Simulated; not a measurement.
**Response to strain in SiC**

Start from SiC (space group P6_3mc, No. 186; a = 3.0941 Å, c = 10.1293 Å). Axes: x lies along a and z along c of the hexagonal cell.

Strains are applied to the cell and any free atomic positions relax.

Method: PBE/PAW, scalar-relativistic without spin-orbit coupling.

Notes on the quantities. energy relative to the base: free energy F.

```json
[
 {"change": "base", "shortest interatomic distance": "1.893 Å", "band gap": "2.22 eV", "energy relative to the base": "0 meV/atom", "smallest direct gap": "3.34 eV"},
 {"change": "tensor shear ε_xz = +1.60 %", "shortest interatomic distance": "1.885 Å", "band gap": "2.08 eV", "energy relative to the base": "+5.3 meV/atom", "smallest direct gap": "3.29 eV"},
 {"change": "tensor shear ε_xz = +1.20 %", "shortest interatomic distance": "1.887 Å", "band gap": "___", "energy relative to the base": "+3.0 meV/atom", "smallest direct gap": "3.31 eV"},
 {"change": "tensor shear ε_xz = +0.40 %", "shortest interatomic distance": "1.891 Å", "band gap": "2.21 eV", "energy relative to the base": "+0.3 meV/atom", "smallest direct gap": "3.34 eV"},
 {"change": "tensor shear ε_xz = +0.80 %", "shortest interatomic distance": "1.889 Å", "band gap": "2.17 eV", "energy relative to the base": "+1.3 meV/atom", "smallest direct gap": "3.33 eV"},
 {"change": "tensor shear ε_xz = +2.00 %", "shortest interatomic distance": "___", "band gap": "2.02 eV", "energy relative to the base": "+8.2 meV/atom", "smallest direct gap": "3.26 eV"}
]
```

**Question.** What belongs in the blanks?

**Answer.** 
- tensor shear ε_xz = +1.20 %, band gap: 2.13 eV
- tensor shear ε_xz = +2.00 %, shortest interatomic distance: 1.883 Å

Whether these cells are dynamically stable was not tested.
